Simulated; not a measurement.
LiSrH3 (model structure, started from the BaLiH3 type, Pm-3m, No. 221, 5 atoms in the cell), treated with dielectric-dependent PBEsol hybrid (plane waves, PAW).

Settings: plane-wave cutoff 460 eV, 6×6×6 k mesh, Fermi–Dirac smearing 0.01 eV, exact-exchange fraction 0.200 as found, scalar-relativistic PAW data made under PBE.

Cell (relaxed with PBEsol):

```cif
data_H3LiSr
_chemical_formula_sum 'Sr1 Li1 H3'
_space_group_name_H-M_alt 'P 1'
_space_group_IT_number 1
_cell_length_a 3.75239
_cell_length_b 3.75239
_cell_length_c 3.75239
_cell_angle_alpha 90.000
_cell_angle_beta 90.000
_cell_angle_gamma 90.000
loop_
_space_group_symop_operation_xyz
  'x, y, z'
loop_
_atom_site_label
_atom_site_type_symbol
_atom_site_fract_x
_atom_site_fract_y
_atom_site_fract_z
_atom_site_occupancy
Sr1 Sr 0.00000 0.00000 0.00000 1
Li1 Li 0.50000 0.50000 0.50000 1
H1 H 0.50000 0.00000 0.50000 1
H2 H 0.00000 0.50000 0.50000 1
H3 H 0.50000 0.50000 0.00000 1
```

### Question
What does this level give for the band gap, smallest direct gap on the k points sampled and Γ–Γ gap?

### Answer

band gap: 2.93 eV (on the SCF k mesh)
smallest direct gap on the k points sampled: 4.08 eV
Γ–Γ gap: 8.26 eV

Note: the relaxation could raise the start's symmetry but not lower it, so the cell can be a saddle point.

Spin–orbit coupling is not included.

Computing time: very roughly 70 core-seconds.

A model structure was made by putting elements into a prototype or built by hand; it is no filed structure, need not be a known phase, and can be a saddle point held by its symmetry.
